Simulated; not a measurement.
Structure of amorphous Si₂₀Zr₄O₄₈ (periodic cell):

```
ZrO12Si5
1.0
    9.97436     0.22445    -0.05070
    0.22445     9.88942    -0.22178
   -0.05070    -0.22178    10.21319
Si Zr O
20 4 48
Direct
  0.43612   0.79813   0.27233
  0.24525   0.29137   0.30109
  0.69048   0.64290   0.29904
  0.17125   0.40966   0.59014
  0.29245   0.31436   0.87399
  0.04472   0.69478   0.65906
  0.18942   0.98712   0.35460
  0.63787   0.15283   0.32738
  0.54319   0.10003   0.61881
  0.77558   0.63363   0.79411
  0.89878   0.26905   0.65393
  0.96076   0.80108   0.20854
  0.31121   0.01544   0.77314
  0.04704   0.99490   0.61426
  0.81884   0.39633   0.93895
  0.21395   0.71627   0.10263
  0.06421   0.30341   0.07150
  0.73095   0.94100   0.80812
  0.68522   0.41561   0.46226
  0.29284   0.71660   0.83175
  0.03939   0.96536   0.95365
  0.54032   0.37056   0.12014
  0.49829   0.44636   0.70896
  0.67922   0.96511   0.12150
  0.51701   0.86598   0.15431
  0.89996   0.63997   0.69258
  0.34858   0.87240   0.84085
  0.81496   0.74259   0.25765
  0.03735   0.33502   0.61828
  0.11532   0.34815   0.21747
  0.89854   0.89241   0.08611
  0.33165   0.68740   0.21148
  0.92176   0.10609   0.62045
  0.38354   0.62176   0.73515
  0.66885   0.52839   0.73911
  0.62569   0.54545   0.18300
  0.13457   0.57300   0.58230
  0.18201   0.87267   0.05948
  0.91614   0.37145   0.06439
  0.05248   0.14107   0.03781
  0.83223   0.56113   0.92533
  0.42304   0.38660   0.93423
  0.01894   0.83487   0.58084
  0.14829   0.03790   0.50267
  0.33276   0.89921   0.35821
  0.75658   0.03940   0.29573
  0.87015   0.30466   0.80797
  0.14258   0.01278   0.75131
  0.05682   0.90132   0.30100
  0.27472   0.37062   0.71765
  0.67043   0.02030   0.93877
  0.54035   0.24343   0.69869
  0.37739   0.34306   0.23172
  0.23930   0.35106   0.45476
  0.27844   0.64198   0.97063
  0.53601   0.44847   0.51821
  0.15710   0.35691   0.95421
  0.56084   0.73496   0.36086
  0.06474   0.67498   0.15614
  0.69990   0.78019   0.82199
  0.75575   0.55092   0.41533
  0.55713   0.11810   0.45930
  0.13037   0.73959   0.79133
  0.67629   0.34368   0.97972
  0.67156   0.31498   0.32807
  0.56841   0.15012   0.17656
  0.89429   0.94695   0.81644
  0.39858   0.02866   0.64266
  0.31928   0.14873   0.87207
  0.78267   0.32667   0.55730
  0.66313   0.99712   0.67357
  0.22777   0.12651   0.28710
```

Methods: PBE, scalar-relativistic without spin-orbit coupling; r2SCAN, scalar-relativistic without spin-orbit coupling; HSE06, scalar-relativistic without spin-orbit coupling. Neutral PBE cell, which sets geometry, pressure and energy: sampling: a 2×2×2 Γ-centred mesh; Fermi-Dirac width 0.02 eV; no spin polarisation. Exact exchange is cut at the faces of this 10 Å cell, which leaves hybrid gaps a finite-size error.

Preparation: random packing, a CHGNet melt and quench, and a DFT relaxation. O atoms were pushed apart under 1.9 Å during the dynamics, to hinder bonds among them. The hot cell started wider than the set density and was brought back towards it in steps. It is the lowest in DFT energy of 2 quenches. It is a model cell: composition and starting density were chosen by hand, and all elements were melted together. No dispersion term was used. Its density started from a set value of 2.75 and ended at 2.80 g/cm³. Cooling (nominally 470 K/ps over its main leg) ran many orders faster than in experiment, which tends to leave more defects and strain. A cell of this size samples the disorder only roughly. Volume and shape were free in the relaxation.

**Question.** Give the pressure, the energy against reference phases and the spacing of the highest filled and lowest empty levels.

**Answer.** 
Pressure on a 2×2×2 Γ-centred mesh: 0.01 GPa
Largest force and stress component on that mesh (the relaxation ran on the zone centre alone): 0.03 eV/Å and 0.0 GPa
Energy relative to alpha cristobalite + ZrSiO4 (I4_1/amd) (lowest mix at this level among the phases computed, not always the ambient ones): 0.139 eV/atom
Gap between localised states on a 2×2×2 Γ-centred mesh (PBE): 4.44 eV
Gap between localised states at the zone centre (PBE): 4.46 eV
Gap between localised states at the zone centre (r2SCAN): 4.95 eV
Gap between localised states at the zone centre (HSE06): 6.18 eV
Distance between the nearest levels spread over more than a fifth of the atoms or a third of the atoms of their main element (six at least) (PBE, zone centre): 5.04 eV

**Question.** At PBE and the zone centre, how localised are the states just below and above the Fermi level (participation number: the atoms over which a state spreads)?

**Answer.** The highest filled state is spread over 10.6 atoms' worth, largest on O52, with weights by element (charge in smoothed Voronoi cells) O 0.96, Si 0.03, Zr 0.01. The lowest empty state is spread over 3.1 atoms' worth, largest on Zr21, with weights by element (charge in smoothed Voronoi cells) Zr 0.62, O 0.33, Si 0.05.

At PBE the levels at both edges of the gap are localised (band-tail or defect states), and the nearest spread-out levels lie 5.0 eV apart at the zone centre.

Neighbours within Si-Si 2.60 Å, Si-Zr 2.93 Å, Si-O 1.90 Å, Zr-Zr 3.41 Å, Zr-O 2.65 Å, O-O 1.58 Å count as bonded. Two cations that share two anions don't count as bonded, nor two that share one unless they lie closer than Si-Si 2.38 Å, Si-Zr 2.85 Å, Zr-Zr 3.32 Å.

Added carriers, by PBE, scalar-relativistic without spin-orbit coupling on the zone centre alone. Charged cells keep the cell fixed and stand in a uniform background, with no image correction, at a width of 0.01 eV; where the count is odd the moment is locked at 1 μB, unless the neutral cell bore moments. Each starts from the undistorted neutral geometry alone. PBE's self-interaction favours spread-out carriers, so it can miss traps that a hybrid finds.

**Question.** What happens at PBE when the cell takes an extra electron and the atoms relax?

**Answer.** Relaxation lowers the charged cell by 0.29 eV. The largest moves are O64 0.59 Å, Zr23 0.49 Å, O34 0.38 Å, O56 0.37 Å. The level that holds the added charge spreads over 5.3 atoms' worth, most on Zr21 (weight 0.39): a localised (trapped) carrier, which neighbours of that atom can share. Bonds formed: Zr23-O64. Made neutral again at that geometry, the cell lies +0.76 eV from the neutral start.

**Question.** What happens at PBE when the cell takes a hole and the atoms relax?

**Answer.** Relaxation lowers the charged cell by 0.24 eV. The largest moves are O66 0.54 Å, Zr24 0.46 Å, O46 0.45 Å, O60 0.38 Å. The level that was emptied spreads over 2.9 atoms' worth, most on O66 (weight 0.45): a localised (trapped) carrier, which neighbours of that atom can share. Bonds broken: Zr22-O65, Zr23-O42, Zr24-O66. Bonds formed: Zr24-O28. Made neutral again at that geometry, the cell lies +1.81 eV from the neutral start.
